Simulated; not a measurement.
We look at the energy of the reaction as written. Reaction: 2 cell B → cell A. The sign is products less reactants.

Cell A: a slab of composition Cd2, 2 atoms, hexagonal cell of 2.95 Å (7.5 Å²), symmetry P-3m1, 3.0 Å thick under 14 Å of vacuum, in-plane vectors relaxed; planes from bottom to top: Cd × 2; a model cell; spin state with PBE: run without spin, k-point mesh 18×18×1.
```
Cd
1.0
    2.94678     0.00000     0.00000
   -1.47339     2.55198     0.00000
    0.00000     0.00000    16.98487
Cd
2
Direct
  0.33333   0.66667   0.58875
  0.66667   0.33333   0.41125
```

Cell B: a sheet of composition Cd laid out as a (0001) plane of Cd (hcp, P6₃/mmc), 1 atom, hexagonal cell of 3.02 Å (7.9 Å²), symmetry P6/mmm, 0.0 Å thick under 16 Å of vacuum, in-plane vectors held at the crystal's; planes from bottom to top: Cd; all atoms within 0.5 Å of the crystal's sites, so no reconstruction; a model cell; spin state with PBE: run without spin, k-point mesh 18×18×1.
```
CELL_PARAMETERS angstrom
      3.02319     0.00000     0.00000
     -1.51160     2.61816     0.00000
      0.00000     0.00000    16.00000
ATOMIC_POSITIONS crystal
  Cd 0.00000 0.00000 0.50000
```

All numbers come from an electronic-structure code, plane waves with PAW, the program's default PAW set, cutoff 420 eV, 500 eV for r2SCAN. The structures are at rest with PBE, within the held lattices; other levels are single points on them. Neutral cells; Fermi-Dirac smearing of at most 0.10 eV in the solids, energies taken to zero width. The lattices are those relaxed with PBE or held as stated, so at other levels the solids can be strained, which adds to the spread. A dispersion term (D3(BJ), or D4 for r2SCAN) was computed beside these levels and is taken off wherever the name lacks it. Static lattices, no vibrational contributions. Values are for these cell sizes. Cell A has symmetry P-3m1 and got no random move, so less symmetric positions, which may lie lower, weren't tried.

Predict the value from PBE.

-0.35 eV, for 2 cell B → cell A.

List the value at the remaining levels and say how far they part.


| Method | value (eV) | less PBE |
|---|---|---|
| r2SCAN | -0.48 | -0.13 |

The levels span 0.13 eV, from r2SCAN (-0.48) to PBE (-0.35).
